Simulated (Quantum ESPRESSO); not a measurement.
## Short convergence ladders for a (110) slab of TlI (cut from a parent of space group no. 63; 4 atoms in the cell)

```
CELL_PARAMETERS angstrom
      5.25939     0.00000     0.00000
      0.00000     6.96995     0.00000
      0.00000     0.00000    17.21488
ATOMIC_POSITIONS crystal
  I  0.25000 0.78855 0.40663
  I  0.75000 0.07974 0.59337
  Tl 0.25000 0.24177 0.47218
  Tl 0.75000 0.62652 0.52782
```

Base method: PBEsol, PseudoDojo standard norm-conserving (PBESOL) pseudopotentials (plane waves; Quantum ESPRESSO 7.5).

Base settings: ecutwfc = 70 Ry; occupations = smearing; smearing = fd; degauss = 0.0036749 Ry; mixing_mode = local-TF; potentials = {I: I.upf, Tl: Tl.upf}; K_POINTS = automatic 2 2 1 0 0 0; conv_thr = 1e-10 Ry; mixing_beta = 0.2.

The count of work is k-points × plane waves × bands × iterations; it is no time. Core times come from one kind of shared machine, to one figure; runs under 30 s give none.

**The vacuum**

The mesh stays at the base's, so the ladder's end is converged at best in this setting alone.

Only quantities that move along the ladder and can be compared are tabulated; the gap is left out on so coarse a mesh.

| vacuum between outermost atoms (Å) | free energy less the last step's (meV/atom) | largest difference of a force vector from the last step's (eV/Å) | count of work / last | core time / last (rough) |
|---|---|---|---|---|
| 3.0 | 29.71 | 0.094 | 0.15 | 0.1 |
| 5.0 | -0.89 | 0.013 | 0.19 | 0.09 |
| 14.0 | 0.00 | 0.000 | 0.43 | 0.4 |
| 30.0 | 0.00 | 0.000 | 1.0 | 1 |

Smallest vacuum between outermost atoms (Å) that holds the forces within 0.01 eV/Å of the last step, with all finer ones: 14.0, at 0.43 of the last step's count of work and about 0.4 of the last step's time; the step before is off by 0.013 eV/Å.

Smallest vacuum between outermost atoms (Å) that holds the free energy within 2 meV/atom of the last step, with all finer ones: 5.0, at 0.19 of the last step's count of work and about 0.09 of the last step's time; the step before is off by 30 meV/atom.

**The k-point mesh**

Only quantities that move along the ladder and can be compared are tabulated.

```tsv
K_POINTS	free energy less the last step's (meV/atom)	largest difference of a force vector from the last step's (eV/Å)	count of work / last	core time / last (rough)
automatic 1 1 1 0 0 0	31.65	0.847	0.088	0.4
automatic 2 2 1 0 0 0	8.84	0.054	0.33	0.5
automatic 3 2 1 0 0 0	6.42	0.055	0.33	0.3
automatic 6 5 1 0 0 0	0.00	0.000	1.0	1
```

Coarsest K_POINTS that holds the forces within 0.02 eV/Å: not settled: the last two steps still differ by 0.055 eV/Å, over half the tolerance, so the ladder does not show it.

Coarsest K_POINTS that holds the free energy within 5 meV/atom: not settled: the last two steps still differ by 6.4 meV/atom, over half the tolerance, so the ladder does not show it.

**The plane-wave cutoff**

The mesh stays at the base's, so the ladder's end is converged at best in this setting alone.

Only quantities that move along the ladder and can be compared are tabulated; the gap is left out on so coarse a mesh.

```csv
ecutwfc,free energy less the last step's (meV/atom),largest difference of a force vector from the last step's (eV/Å),count of work / last,core time / last (rough)
35 Ry,872.36,0.008,0.24,0.2
49 Ry,24.35,0.001,0.34,0.2
70 Ry,0.40,0.000,0.61,0.6
105 Ry,0.00,0.000,1.0,1
```

Coarsest ecutwfc that holds the forces within 0.005 eV/Å of the last step, with all finer ones: 49 Ry, at 0.34 of the last step's count of work and about 0.2 of the last step's time; the step before is off by 0.008 eV/Å.

Coarsest ecutwfc that holds the free energy within 1 meV/atom of the last step, with all finer ones: 70 Ry; the step before is off by 24 meV/atom.

On the base run: the starting cell comes from a database of computed structures (which also holds hypothetical and non-ambient phases and stackings), without a prior relaxation at this level. The slab is cut from that crystal, and its faces are unrelaxed. Its lattice was rescaled by up to half a per cent. Spin polarisation is off, though cut faces can carry moments; a gap of a slab can lie between surface states.
